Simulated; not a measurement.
Abridged output:

```
Relaxation: its limit of steps is 50 (relax.max_steps)
Pseudopotential: Zr, paw, valence charge 12
Pseudopotential: Se, paw, valence charge 16
Crystal: 3 atoms, lattice volume = 73.965 Å³
Basis set: ecut = 420 eV, 1441 PW (Γ), exchange–correlation on 54×54×90 points (8 copies of the dense FFT grid, shifted against one another)
Bands: 27, of which v1, the nominal top of the filled ones, is band 22 counted from 1 (21 counted from 0)
Symmetry: 4 space group operations
k-points: 429 of 1568
Functional: x = pbe(κ = 0.804, μ = 0.2195149727645171), c = pbe(β = 0.06672455060314922)
SCF iter   1: F=—  HF=-15127.211671 eV  |F-HF|=—  |Δ(HF+E_count)|=         —  Δρ=1.18e-3  dr2=1.31e-3  ethr=1.77e-3  ⟨swp⟩=5.8  Hψ=45620  notcnv=0
SCF iter   2: F=—  HF=-15127.211735 eV  |F-HF|=—  |Δ(HF+E_count)|=   6.40e-5  Δρ=6.68e-4  dr2=2.67e-4  ethr=2.97e-6  ⟨swp⟩=2.0  Hψ=20986  notcnv=0
SCF 1 converged in 9 iterations: F = -15127.211878 eV  dr2 = 1.93e-10
relax step   1: F+E_penalty+E_count = -15127.21187849 eV  Δ(F+E_penalty+E_count) = +0.000e0 eV  max|allowed force component| = 1.268e-1 eV/Å  Δτ_max = 0.0000 Å  (9 SCF iters, accepted)
Crystal: 3 atoms, lattice volume = 73.965 Å³
SCF iter   1: F=—  HF=-15127.205756 eV  |F-HF|=—  |Δ(HF+E_count)|=         —  Δρ=3.01e-3  dr2=5.46e-3  ethr=1.31e-5  ⟨swp⟩=1.8  Hψ=38060  notcnv=0  defer=30
SCF iter   2: F=—  HF=-15127.204270 eV  |F-HF|=—  |Δ(HF+E_count)|=   1.49e-3  Δρ=1.47e-3  dr2=1.25e-3  ethr=1.24e-5  ⟨swp⟩=2.3  Hψ=16128  notcnv=0  defer=30
SCF 2 converged in 9 iterations: F = -15127.203989 eV  dr2 = 6.55e-11
relax step   2: F+E_penalty+E_count = -15127.20398866 eV  Δ(F+E_penalty+E_count) = +7.890e-3 eV  max|allowed force component| = 3.193e-1 eV/Å  Δτ_max = 0.0445 Å  (9 SCF iters, rejected (line search))
Crystal: 3 atoms, lattice volume = 73.965 Å³
SCF iter   1: F=—  HF=-15127.214577 eV  |F-HF|=—  |Δ(HF+E_count)|=         —  Δρ=2.08e-3  dr2=2.56e-3  ethr=5.91e-5  ⟨swp⟩=3.1  Hψ=25482  notcnv=0  defer=28
SCF iter   2: F=—  HF=-15127.213947 eV  |F-HF|=—  |Δ(HF+E_count)|=   6.30e-4  Δρ=1.10e-3  dr2=8.51e-4  ethr=5.81e-6  ⟨swp⟩=1.0  Hψ=15016  notcnv=0  defer=28
SCF 3 converged in 10 iterations: F = -15127.213743 eV  dr2 = 5.24e-11
relax step   3: F+E_penalty+E_count = -15127.21374286 eV  Δ(F+E_penalty+E_count) = -1.864e-3 eV  max|allowed force component| = 6.072e-3 eV/Å  Δτ_max = 0.0140 Å  (10 SCF iters, accepted)
Crystal: 3 atoms, lattice volume = 73.965 Å³
SCF iter   1: F=—  HF=-15127.213751 eV  |F-HF|=—  |Δ(HF+E_count)|=         —  Δρ=7.41e-5  dr2=2.92e-6  ethr=6.06e-8  ⟨swp⟩=2.0  Hψ=21528  notcnv=0  defer=34
SCF iter   2: F=—  HF=-15127.213750 eV  |F-HF|=—  |Δ(HF+E_count)|=   1.05e-6  Δρ=4.22e-5  dr2=1.09e-6  ethr=6.64e-9  ⟨swp⟩=1.0  Hψ=15015  notcnv=0  defer=34
SCF 4 converged in 6 iterations: F = -15127.213749 eV  dr2 = 6.58e-11
relax step   4: F+E_penalty+E_count = -15127.21374930 eV  Δ(F+E_penalty+E_count) = -6.446e-6 eV  max|allowed force component| = 1.004e-3 eV/Å  Δτ_max = 0.0010 Å  (6 SCF iters, accepted)
SCF converged after 6 iterations
Free energy (F): -15127.213749 eV
Internal energy: -15127.212695 eV  (E = F + TS)
E sigma→0 (E₀):  -15127.213222 eV
Entropy (-TS):   -0.001055 eV (-0.352 meV/atom)
Fermi energy:    9.569415 eV
  E_disp       = -1.200188  (pairwise vdW)
--- Forces (eV/Å), atoms counted from 1 ---
  atom   1  Zr     0.00000000     0.00000000     0.00000000
  atom   2  Se     0.00000000     0.00013255     0.00100420
  atom   3  Se    -0.00000000    -0.00013255    -0.00100420
--- Stress (GPa, compression-positive) ---
       -1.599698       0.000000       0.000000
        0.000000      -0.323591       0.064667
        0.000000       0.064666      -0.119059
  P = ⅓ Tr σ = -0.6808 GPa (-6.808 kbar)
--- Relaxed structure (4 steps of the walk, 3 accepted, 0 SCFs on fresh bases) ---
  atoms:
    - { symbol: Zr, position: [-5.548986899641353e-31, -5.026423120478723e-42, 0.0] }
    - { symbol: Se, position: [0.3345395599615551, 0.6690791199231102, 0.26306863934453456] }
    - { symbol: Se, position: [0.665460440038445, 0.3309208800768896, 0.7369313606554648] }
```

**Question.** What was computed, and what are the main results?

**Answer.** ZrSe2, 3 atoms in the cell, with DFT with PBE-D3(BJ), PAW potentials and a 420 eV plane-wave cutoff, scalar-relativistic without spin-orbit coupling. The last SCF converged to F = -15127.213749 eV, or -5042.4046 eV per atom, at a pressure of -0.68 GPa. The total energy compares only with runs of the same code, potentials and settings.

The cells carry an imposed strain or load. Whether these cells are dynamically stable was not tested. The cell was made from ZrSe₂ in the CdI2 type structure (space group P-3m1, No. 164; layered, stacked along the Cartesian z axis) by this change: uniaxial strain ε_xx = +1.50 %.

Keys are those of the program.
